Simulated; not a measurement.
Base system: KTaO3 in the cubic perovskite structure (space group Pm-3m, No. 221; a = 3.989 Å). Axes: x, y, z lie along the cube axes.

Computed with an electronic-structure code, r2SCAN, PAW, cutoff 500 eV, scalar-relativistic without spin-orbit coupling, earlier PAW set.

Before the change:

The band gap comes out as 2.64 eV and the smallest direct gap is 3.30 eV.

One thing is altered: biaxial strain −1.16 %, plane normal [001], relaxed out of plane (Cartesian); in-plane vectors clamped, the third vector free. The atoms stay on the centrosymmetric sites of P4/mmm, where symmetry holds them, so a polar distortion could not appear.

Problem. How does this affect the band gap?

Solution. The band gap grows by 0.03 eV (2.64 eV → 2.67 eV).

Problem. How does this affect the smallest direct gap?

Solution. The smallest direct gap increases by 0.02 eV, from 3.30 eV to 3.32 eV.

Problem. Predict the new energy relative to the base.

Solution. The energy rises by 5.7 meV/atom.

Problem. What does the calculation give for the ratio −ε⊥/ε∥ after the change?

Solution. The ratio −ε⊥/ε∥ comes out as 0.37.

Spin-orbit coupling, missing from the scalar runs, can matter with Ta. Whether these cells are dynamically stable was not tested.
